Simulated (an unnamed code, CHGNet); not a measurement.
**Hg (R-3m, No. 166): properties by level of theory**

```csv
level (code),equilibrium lattice constant a (Å),c axis length (Å)
CHGNet-r²SCAN (CHGNet),…,5.668
PBE (unnamed code),4.183,5.863
PBE-D4 (unnamed code),3.643,6.612
PBEsol-D3(BJ) (unnamed code),3.326,6.842
HSE06 (unnamed code),3.676,6.783
```

Fill in the missing entries.


- CHGNet-r²SCAN (CHGNet), equilibrium lattice constant a (Å): 4.099

Caveats: the relaxation could not lower the start's symmetry, so the cell can be a saddle point above a distorted one (CHGNet-r²SCAN, PBE, PBE-D4, PBEsol-D3(BJ), HSE06). The unnamed code's density-functional and Hartree–Fock values are scalar-relativistic unless marked +SOC, with PAW data made under PBE.

Computed values are for the static lattice.

The unnamed code is a program for electronic structure.
